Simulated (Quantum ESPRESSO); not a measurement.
Input and output of a self-consistent single point for the (001) slab of Hf (cut from a parent of space group no. 194; 4 atoms in the cell) (Quantum ESPRESSO).

Level of theory: LDA (PW92), PseudoDojo standard norm-conserving (LDA) pseudopotentials (plane waves; Quantum ESPRESSO 7.5).

The change in words: vacuum of 8 angstrom (first run: 14 Å); tstress: true → default; tefield: default → true; dipfield: default → true; edir: default → 3; emaxpos: default → 0.97; eopreg: default → 0.05; and 1 further keys. Reference geometry:
```
CELL_PARAMETERS angstrom
      3.18216     0.00000     0.00000
     -1.59108     2.75583     0.00000
      0.00000     0.00000    21.67890
ATOMIC_POSITIONS crystal
  Hf 0.01039 0.00362 0.67718
  Hf 0.99325 0.00067 0.44133
  Hf 0.33704 0.67054 0.32311
  Hf 0.65932 0.32517 0.55838
```

Reference input (self-consistent single point, DFT, LDA (PW92), plane waves, PseudoDojo standard norm-conserving (LDA) pseudopotentials): ecutwfc = 60 Ry; occupations = smearing; smearing = gauss; degauss = 0.0036749 Ry; mixing_mode = local-TF; potentials = {Hf: Hf.upf}; K_POINTS = automatic 7 7 1 0 0 0; conv_thr = 1e-10 Ry; mixing_beta = 0.3. This run's input differs from it in these lines:

```diff
@@ -6,3 +6,4 @@
     tprnfor = .true.
-    tstress = .true.
+    tefield = .true.
+    dipfield = .true.
 /
@@ -16,2 +17,6 @@
     degauss = 0.0036749
+    edir = 3
+    emaxpos = 0.970
+    eopreg = 0.05
+    eamp = 0.0
 /
@@ -25,6 +30,6 @@
 ATOMIC_POSITIONS {crystal}
-Hf    0.01038900    0.00362200    0.67718400
-Hf   -0.00674800    0.00067100    0.44132500
-Hf    0.33704000    0.67053600    0.32310900
-Hf    0.65931900    0.32517100    0.55838200
+Hf    0.01038900    0.00362200    0.74483200
+Hf    0.99325200    0.00067100    0.41865300
+Hf    0.33704000    0.67053600    0.25516800
+Hf    0.65931900    0.32517100    0.58053600
 K_POINTS {automatic}
@@ -34,3 +39,3 @@
   -1.59108100     2.75583300     0.00000000
-   0.00000000     0.00000000    21.67890000
+   0.00000000     0.00000000    15.67595700
```

Output, abridged:

```
     Self-consistent Calculation

     iteration #  1     ecut=    60.00 Ry     beta= 0.30

     Adding external electric field

     Computed dipole along edir(3) :
        Dipole                0.0217 Ry au,          0.0552 Debye
        Dipole field          0.0003 Ry au,

        Potential amp.       -0.0166 Ry
        Total length         28.1421 bohr

     total energy              =    -451.40992475 Ry
     estimated scf accuracy    <       3.24489966 Ry

     iteration #  2     ecut=    60.00 Ry     beta= 0.30

     Adding external electric field

     Computed dipole along edir(3) :
   [... lines left out ...]
        Dipole                0.0106 Ry au,          0.0269 Debye
        Dipole field          0.0001 Ry au,

        Potential amp.       -0.0081 Ry
        Total length         28.1421 bohr

     total energy              =    -451.37612846 Ry
     estimated scf accuracy    <          1.7E-10 Ry

     iteration # 27     ecut=    60.00 Ry     beta= 0.30

     Adding external electric field

     Computed dipole along edir(3) :
        Dipole                0.0106 Ry au,          0.0268 Debye
        Dipole field          0.0001 Ry au,

        Potential amp.       -0.0081 Ry
        Total length         28.1421 bohr
     End of self-consistent calculation

     the Fermi energy is     7.7994 ev

!    total energy              =    -451.37612846 Ry
     estimated scf accuracy    <          2.4E-11 Ry
     smearing contrib. (-TS)   =      -0.00078618 Ry
     internal energy E=F+TS    =    -451.37534228 Ry

     electric field correction =       0.00000151 Ry

     convergence has been achieved in  27 iterations

     Forces acting on atoms (cartesian axes, Ry/au):

     atom    1 type  1   force =    -0.00151841   -0.00104939   -0.04425552
     atom    2 type  1   force =     0.00191730   -0.00005128   -0.02823839
     atom    3 type  1   force =    -0.00123418   -0.00039024    0.03954806
     atom    4 type  1   force =     0.00083529    0.00149092    0.03294585

     Total force =     0.073601     Total SCF correction =     0.000033

   JOB DONE.
```

The run converged in 27 iterations. Against the reference run the free energy goes down by 1.2 meV/atom and the largest force goes from 1.171 to 1.139 eV/Å. The full log also holds: “c_bands:  2 eigenvalues not converged”.

The starting cell was generated: these elements placed on a structure prototype, without a prior relaxation; its layers are stacked as in double hcp (ABAC), a hypothetical phase here, and not as in hafnium's own hcp structure (ABAB), which has the same space group. The slab is cut from that crystal, and its faces are unrelaxed. Its atoms were displaced at random. Spin-orbit coupling is off. Forces in this geometry exceed 1 eV/Å.

Cost on one core of a shared machine: roughly 6 min.
